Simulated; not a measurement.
CdTe under load (space group I-4m2), r2SCAN with spin-orbit coupling, rigid bands. Condition of this run: uniaxial stress zz = -1 GPa (compression positive) (the target of the relaxation). Band gap 0.81 eV, N_c = 6.29e17 cm⁻³ and N_v = 5.61e18 cm⁻³ at 300 K, conductivity masses along x (a = (0.00, 3.23, 3.40) Å; b = (3.23, 0.00, 3.40) Å; c = (3.23, 3.23, 0.00) Å) of 0.0911 mₑ (electrons) and 0.369 mₑ (holes). Take k_BT = 0.02585 eV.

**Question.** What built-in voltage has an abrupt junction with N_A = 1e17 and N_D = 1e17 cm⁻³, all dopants ionised?

**Answer.** V_bi = E_g/e − (k_BT/e) ln(N_c N_v/(N_A N_D)) = 0.81 − 0.02585 × 5.87 = 0.66 V, for the computed gap.

**Question.** What thermal injection velocity √(2k_BT/πm) limits a ballistic channel along the direction named?

**Answer.** 1.78e7 cm/s for electrons and 8.86e6 cm/s for holes, a ratio of √(m_h/m_e) = 2.01, for dilute carriers.

**Question.** Find the intrinsic carrier density and the intrinsic Fermi level.

**Answer.** n_i = √(N_c N_v) exp(−E_g/2k_BT) = 1.88e18 × exp(−15.67) = 2.9e11 cm⁻³. The level lies (k_BT/2) ln(N_v/N_c) = 28 meV from mid-gap (positive towards the conduction band). Each 0.1 eV added to the gap lowers n_i by a factor of 6.9.

Rigid bands with the computed gap; masses take one relaxation time for all states.
